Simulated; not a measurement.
The reference is GaS in the beta-GaS type structure (space group P6_3/mmc, No. 194; a = 3.5908 Å, c = 15.4499 Å; layered, stacked along the Cartesian z axis).

Calculations: DFT with PBE-D3(BJ), PAW potentials and a 420 eV plane-wave cutoff, spin-orbit coupling left out, earlier PAW set.

Before the change:

- Band gap = 1.56 eV
- Gap character = indirect, Γ → M
- Smallest direct gap = 1.65 eV

It is then changed as follows: Be takes the place of Ga on all its sites; the structure is relaxed again.

Tabulated Pauling electronegativity and covalent radius: Ga 1.81, 1.22 Å; Be 1.57, 0.96 Å.

**Question.** Predict the new band gap.

**Answer.** The band gap rises by 1.936 eV, from 1.56 eV to 3.49 eV.

**Question.** How does this affect the gap character?

**Answer.** The gap character changes from indirect, Γ → M to indirect, K–Γ (64 % along) → M.

**Question.** Predict the new smallest direct gap.

**Answer.** The smallest direct gap grows by 2.61 eV, from 1.65 eV to 4.26 eV.

Whether these cells are dynamically stable was not tested. As relaxed here, BeS is a hypothetical phase, not in the database extracts checked.
